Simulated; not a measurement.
Consider KZnF3 in the cubic perovskite structure (space group Pm-3m, No. 221; a = 4.1275 Å). Axes: x, y, z lie along the cube axes.

The values are results of PBE (PAW, spin-orbit coupling left out), not measurements.

Strains are applied to the cell and any free atomic positions relax; under biaxial strain the out-of-plane vector relaxes too.

One change was made to it. Results:

The energy rises by 6.9 meV/atom; the smallest direct gap goes up by 0.18 eV (5.22 eV → 5.40 eV); the electron mass goes from 0.44 mₑ (at Γ) to 0.45 mₑ (at Γ).

### Question
Which of these changes matches the shifts?
A) biaxial strain −2.40 %, plane normal [001], relaxed out of plane
B) biaxial strain −1.20 %, plane normal [001], relaxed out of plane
C) biaxial strain −1.80 %, plane normal [001], relaxed out of plane
D) biaxial strain −0.60 %, plane normal [001], relaxed out of plane
E) biaxial strain −3.00 %, plane normal [001], relaxed out of plane

### Answer
A, biaxial strain −2.40 %, plane normal [001], relaxed out of plane. For comparison, the energy relative to the base in the other runs: biaxial strain −0.60 %, plane normal [001], relaxed out of plane gives +0.4 meV/atom; biaxial strain −1.80 %, plane normal [001], relaxed out of plane gives +3.8 meV/atom; biaxial strain −3.00 %, plane normal [001], relaxed out of plane gives +11 meV/atom; biaxial strain −1.20 %, plane normal [001], relaxed out of plane gives +1.7 meV/atom.

Effective masses come from finite differences of ±0.01 Å⁻¹. No phonon test of stability was made. Many cubic perovskites are stable only at high temperature; tilts and polar distortions were not tested.
